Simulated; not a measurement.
Cell of (InP)2/(MgSe)2 wurtzite (11-20) superlattice on MgSe (InP and MgSe held in this type, which need not be the stable form), with its geometry taken from a PBE run:

```
CELL_PARAMETERS angstrom
      7.37385     0.00000     0.00000
      0.00000     6.86427     0.00000
      0.00000     0.00000     8.50392
ATOMIC_POSITIONS crystal
  In 0.99138 0.00266 0.01688
  P  0.00016 0.37440 0.99389
  In 0.67528 0.50266 0.01688
  P  0.66650 0.87440 0.99389
  In 0.49138 0.00266 0.23177
  P  0.50016 0.37440 0.25476
  In 0.17528 0.50266 0.23177
  P  0.16650 0.87440 0.25476
  Mg 0.00081 0.99738 0.49656
  Se 0.00217 0.37756 0.49742
  Mg 0.66585 0.49738 0.49656
  Se 0.66449 0.87756 0.49742
  Mg 0.50081 0.99738 0.75209
  Se 0.50217 0.37756 0.75123
  Mg 0.16585 0.49738 0.75209
  Se 0.16449 0.87756 0.75123
```

The numbers are results of r2SCAN (plane waves to 500 eV, PAW), not measurements. Scalar-relativistic, without spin–orbit coupling. Its k-point mesh 3×4×3, Fermi–Dirac width 0.01 eV.

Q: Give the plane-averaged electrostatic potential energy of an electron along the normal (the smooth PAW potential), about its mean over the cell.

A: (z (Å), V (eV)): (0.000, -4.65); (0.133, -4.49); (0.266, -3.83); (0.399, -2.76); (0.531, -1.42); (0.664, -0.05); (0.797, 1.11); (0.930, 1.90); (1.063, 2.18); (1.196, 1.85); (1.329, 1.02); (1.462, -0.16); (1.594, -1.54); (1.727, -2.86); (1.860, -3.91); (1.993, -4.52); (2.126, -4.64); (2.259, -4.23); (2.392, -3.29); (2.525, -1.89); (2.657, -0.20); (2.790, 1.49); (2.923, 2.81); (3.056, 3.53); (3.189, 3.71); (3.322, 3.40); (3.455, 2.67); (3.588, 1.73); (3.720, 0.70); (3.853, -0.34); (3.986, -1.24); (4.119, -1.83); (4.252, -1.98); (4.385, -1.66); (4.518, -0.94); (4.651, 0.01); (4.783, 1.02); (4.916, 2.00); (5.049, 2.88); (5.182, 3.52); (5.315, 3.73); (5.448, 3.48); (5.581, 2.81); (5.714, 1.92); (5.846, 0.93); (5.979, -0.08); (6.112, -1.02); (6.245, -1.70); (6.378, -1.98); (6.511, -1.79); (6.644, -1.17); (6.777, -0.25); (6.909, 0.79); (7.042, 1.81); (7.175, 2.75); (7.308, 3.44); (7.441, 3.71); (7.574, 3.49); (7.707, 2.72); (7.840, 1.35); (7.972, -0.35); (8.105, -2.03); (8.238, -3.39); (8.371, -4.29)
